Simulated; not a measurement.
The reference is TlBr in the CsCl type structure (space group Pm-3m, No. 221; a = 3.9145 Å). Axes: x, y, z lie along the cube axes.

All numbers come from plane-wave PAW DFT at the PBEsol level (unnamed code 420 eV), spin-orbit coupling left out, earlier PAW set.

Free-standing slabs (2 atom(s) a layer) normal to [110] with 15 Å of vacuum; in-plane cell held at bulk.

One change was made to it. Results:

The band gap rises by 0.26 eV to 1.85 eV; the shortest interatomic distance shrinks by 0.132 Å (3.390 Å → 3.258 Å); the gap character comes out as direct at Y.

Q: Which of these changes matches the shifts?
A. 5 layers
B. 7 layers
C. 6 layers
D. 3 layers

A: C, 6 layers. For comparison, the band gap in the other runs: 7 layers gives 1.71 eV; 5 layers gives 1.75 eV; 3 layers gives 1.71 eV.

Spin-orbit coupling, missing from the scalar runs, can matter with Tl. No phonon test of stability was made. Labels are those of the standard path for the cell's own space group.
